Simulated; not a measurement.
```yaml
crystal:
  lattice:
    - [-0.02455, 2.69827, 2.69827]
    - [2.69827, -0.02455, 2.69827]
    - [2.69827, 2.69827, -0.02455]
  atoms:
    - { symbol: Si, position: [0.25064, 0.25064, 0.25064] }
    - { symbol: Si, position: [0.99936, 0.99936, 0.99936] }
```

Calculation: PBEsol with spin-orbit coupling, rigid bands (plane waves, PAW). Condition of this run: uniaxial stress along [111] of 2 GPa (compression positive) (the target of the relaxation). Cell: cell and atoms relaxed with PBEsol, then loaded as said.

Predict the hole conductivity mass (n e² τ/σ) at 300 K, as the mean of the three principal masses.

0.55 mₑ. The mass is strongly anisotropic: under this stress holes are much lighter along [111] than across it.

Predict the electron conductivity mass (n e² τ/σ) at 300 K, as the mean of the three principal masses.

0.30 mₑ. Electrons are heavier along [111] than across it.

And the band gap?

0.35 eV at this level; semilocal functionals usually fall short of the measured gap.

Rigid bands, one relaxation time for all states, no polarons.
